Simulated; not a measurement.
The reference is Pb in the fcc (Cu type) structure (space group Fm-3m, No. 225; a = 4.931 Å).

Levels (PAW): PBEsol (420 eV, without spin-orbit coupling); r2SCAN (500 eV, scalar-relativistic without spin-orbit coupling).

The geometry is relaxed with PBEsol.

```
Quantity           Value
---------------  -------
PBEsol pressure  0.0 GPa
```

### Question
How does going to r2SCAN change the pressure?

### Answer
The pressure goes from zero to 1.8 GPa.

Single points use the geometry relaxed with PBEsol. Their cutoffs differ, which shifts pressures a little. No phonon test of stability was made.
